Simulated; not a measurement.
# Rb2KAsF6 (space group Fm-3m, No. 225; a cell from a computed database, its experimental status unchecked)

Rb₂KAsF₆ has the cubic space group Fm-3m (No. 225), Pearson symbol cF40. Conventional cell: a = 9.083 Å, b = 9.083 Å, c = 9.083 Å, α = 90.00°, β = 90.00°, γ = 90.00°. K on 4b is surrounded by 6 F at 2.493 Å (octahedral). Rb on 8c is coordinated by 12 F at 3.219 Å. As on 4a sees 6 F at 2.048 Å. F on 24e is surrounded by 1 As at 2.048 Å and 1 K at 2.493 Å and 4 Rb at 3.219 Å (octahedral). (Neighbours: up to the widest gap in distance over summed covalent radii, below 1.35, at either atom; cation-cation and far metal-metal contacts left out.)
(The calculation used a cell of 10 atoms; values per cell refer to that cell.)

Method: r2SCAN, PAW, cutoff 500 eV, without spin-orbit coupling. Settings: 6×6×6 k-points, 0.05 eV Fermi–Dirac smearing.

| Quantity | Value |
|---|---|
| Volume per atom | 18.74 Å³ |
| Density | 3.54 g/cm³ |
| Band gap | 4.98 eV, direct at L |
| Hole mass | 1.3 mₑ along k, 2.9 mₑ across |
| Lowest conduction-band points on the lines sampled, above the VBM | L 4.98 eV (the band is nearly flat along ⟨111⟩ from there to about 0.4 Å⁻¹ from Γ); a point along ⟨100⟩, about 0.3 Å⁻¹ from Γ 5.00 eV; a point along ⟨110⟩, about 0.2 Å⁻¹ from Γ 5.01 eV |
| Total energy | -1783.079 eV/atom (σ→0; compares only within this code and set-up) |

Effective masses come from finite differences of ±0.01 Å⁻¹. Along k means along the line from Γ to the band edge. Whether these cells are dynamically stable was not tested.
